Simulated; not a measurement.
SnS2 (√7×√7) on MoS2 (3×3), twisted by 40.9° (MoS2 trigonal-prismatic (1H); SnS2 octahedral (1T); layers strained to one cell)

These are PBE+D3(BJ) (plane waves to 420 eV, PAW) values and carry that method's errors. Spin–orbit coupling is left out; the runs are not spin-polarised. Its k-point mesh 4×4×1, Fermi–Dirac width 0.01 eV. A dipole correction is on.

```
Property                                                                                                          Result
---------------------------------------------------------------------------------------------------  -------------------
gap between facing atomic planes                                                                                  3.20 Å
step of the vacuum level across the stack (top less bottom)                                                     -0.02 eV
in-plane strain of SnS2 against the same sheet relaxed alone                                                      -2.4 %
interaction energy of the frozen layers                                                                     -20.8 meV/Å²
interaction energy without the D3 term at this geometry                                                      +4.7 meV/Å²
PBE gap over the mesh and listed points off it                                                                   0.83 eV
valence and conduction edges under the vacuum level of the lower face                                   5.93 and 5.10 eV
valence and conduction offsets, upper less lower, from the shift of the potential inside the sheets   -0.68 and -0.94 eV
pair of offsets from the separate layers' vacuum levels                                               -0.65 and -0.91 eV
alignment                                                                                            type II (staggered)
```

```
CELL_PARAMETERS angstrom
      9.46195     0.00000     0.00000
     -4.73097     8.19429     0.00000
      0.00000     0.00000    27.28000
ATOMIC_POSITIONS crystal
  S  0.22230 0.11119 0.32895
  S  0.22148 0.44397 0.32862
  S  0.22249 0.77852 0.32862
  S  0.55629 0.11168 0.32886
  S  0.55538 0.44371 0.32886
  S  0.55603 0.77751 0.32862
  S  0.88881 0.11111 0.32895
  S  0.88832 0.44462 0.32886
  S  0.88889 0.77770 0.32895
  Mo 0.11085 0.22209 0.38635
  Mo 0.11099 0.55613 0.38600
  Mo 0.11124 0.88915 0.38635
  Mo 0.44442 0.22179 0.38645
  Mo 0.44387 0.55486 0.38600
  Mo 0.44514 0.88901 0.38600
  Mo 0.77821 0.22263 0.38645
  Mo 0.77737 0.55558 0.38645
  Mo 0.77791 0.88876 0.38635
  S  0.22227 0.11122 0.44392
  S  0.22143 0.44494 0.44322
  S  0.22350 0.77857 0.44322
  S  0.55626 0.11069 0.44380
  S  0.55443 0.44374 0.44380
  S  0.55506 0.77650 0.44322
  S  0.88878 0.11105 0.44392
  S  0.88931 0.44557 0.44380
  S  0.88895 0.77773 0.44392
  S  0.57092 0.85779 0.56184
  S  0.42746 0.14241 0.56114
  S  0.71495 0.57254 0.56114
  S  0.00000 0.00000 0.56129
  S  0.85759 0.28505 0.56114
  S  0.14221 0.71312 0.56184
  S  0.28688 0.42908 0.56184
  Sn 0.38094 0.90495 0.61721
  Sn 0.23829 0.19041 0.61686
  Sn 0.52401 0.61906 0.61721
  Sn 0.80959 0.04788 0.61686
  Sn 0.66667 0.33333 0.61623
  Sn 0.95212 0.76171 0.61686
  Sn 0.09505 0.47599 0.61721
  S  0.61936 0.09644 0.67231
  S  0.47708 0.38064 0.67231
  S  0.76212 0.80987 0.67244
  S  0.04775 0.23788 0.67244
  S  0.90356 0.52292 0.67231
  S  0.19013 0.95225 0.67244
  S  0.33333 0.66667 0.67269
```
